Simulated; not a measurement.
```xyz
20
Lattice="5.0176 0.0000 0.0000 -2.5088 4.3454 0.0000 0.0000 0.0000 28.2010" Properties=species:S:1:pos:R:3 pbc="T T T"
B     -0.0001     1.4490     8.8400
B     -1.2539     3.6210     8.8400
B      2.5088     1.4485     8.8398
B      1.2540     3.6208     8.8400
N      1.2544     0.7245     8.8340
N      0.0000     2.8969     8.8273
N      3.7630     0.7241     8.8340
N      2.5091     2.8968     8.8340
Au     0.8351     1.4492    12.1523
Au     0.8362     4.3440    12.1523
Au    -1.6713     2.8976    12.1523
Au     1.6729     2.8968    14.5734
Au     4.1811     1.4483    14.5734
Au    -0.8363     4.3458    14.5734
Au     2.5088     1.4485    16.9431
Au     0.0000     0.0000    16.9432
Au     0.0000     2.8969    16.9432
Au     0.8363     1.4485    19.3709
Au     0.8363     4.3454    19.3709
Au    -1.6725     2.8969    19.3709
```

All values below come from PBE+D3(BJ) (plane waves to 420 eV, PAW). Scalar-relativistic, without spin–orbit coupling. Its k-point mesh 9×9×1, Fermi–Dirac width 0.05 eV. A dipole correction is on.

Question: Name the layers and their stacking, and give its binding and band alignment.

Answer: Au-slab (√3×√3) on hBN (2×2), twisted by 30.0° (the planes next to the gap being B/N below and Au above; layers strained to one cell); the local minimum reached from a spacing of 3.1 Å, and another start can end elsewhere.
```
Quantity                                                                                                                   Value
--------------------------------------------------------------------------------------------------------------  ----------------
step of the vacuum level across the stack (top less bottom)                                                             +0.69 eV
in-plane strain of Au-slab against the same thin slab relaxed alone                                                       +2.8 %
interaction energy of the frozen layers                                                                             -28.9 meV/Å²
interaction energy without the D3 term at this geometry                                                              +4.6 meV/Å²
work functions of the lower and upper faces                                                                     4.49 and 5.17 eV
electron and hole barriers of hBN, by shifting the isolated sheet's edges rigidly with the potential inside it  3.28 and 1.40 eV
work function of the free Au-slab face                                                                                   5.17 eV
electron barrier by the Schottky–Mott rule, from the layers frozen as in the stack                                       4.06 eV
```
